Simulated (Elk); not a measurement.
## Short convergence ladders for KF (I4mm, 2 atoms in the cell)

```
CELL_PARAMETERS angstrom
      0.00000     2.68838     2.68838
      2.68838     0.00000     2.68838
      2.68838     2.68838     0.00000
ATOMIC_POSITIONS crystal
  K  0.00930 0.00930 0.99070
  F  0.50000 0.50000 0.50000
```

Base method: PBE, all-electron FP-LAPW, Elk's shipped species files, default APW+lo basis (Elk).

Base settings: xctype = 20; rgkmax = 7; stype = 3; swidth = 0.00183747 Ha; ngridk = 4 4 4.

**Shifted k-point meshes**

In this ladder: vkloff = 0.5 0.5 0.5.

Shifted meshes do not hold Γ, so a gap read on them misses any band edge there.

Only quantities that move along the ladder and can be compared are tabulated.

| ngridk | free energy less the last step's (meV/atom) | gap on the mesh (eV) |
|---|---|---|
| 2 2 2 | -7.90 | 7.868 |
| 3 3 3 | 0.50 | 7.021 |
| 4 4 4 | -0.19 | 6.682 |
| 5 5 5 | 0.22 | 6.518 |
| 6 6 6 | -0.05 | 6.424 |
| 7 7 7 | -0.02 | 6.368 |
| 8 8 8 | 0.30 | 6.332 |
| 9 9 9 | 0.00 | 6.306 |

Coarsest ngridk that holds the free energy within 2 meV/atom of the last step, with all finer ones: 3 3 3; the step before is off by 7.9 meV/atom.

**The width of Fermi-Dirac smearing**

The mesh stays at the base's, so the ladder's end is converged at best in this setting alone.

Only quantities that move along the ladder and can be compared are tabulated.

```csv
swidth,free energy less the last step's (meV/atom)
0.0367493 Ha,-65.54
0.0183747 Ha,-0.73
0.00734986 Ha,0.00
0.00367493 Ha,0.00
0.000734986 Ha,0.00
```

Widest swidth that holds the free energy within 5 meV/atom of the last step, with all finer ones: 0.0183747 Ha; the step before is off by 66 meV/atom.

On the base run: the starting cell has typed, rounded lattice constants, without a prior relaxation at this level. Its lattice was rescaled by up to half a per cent. One atom was moved a little off its site on purpose. Values depend on the basis (sphere radii, cutoffs, local orbitals), which need not be converged.
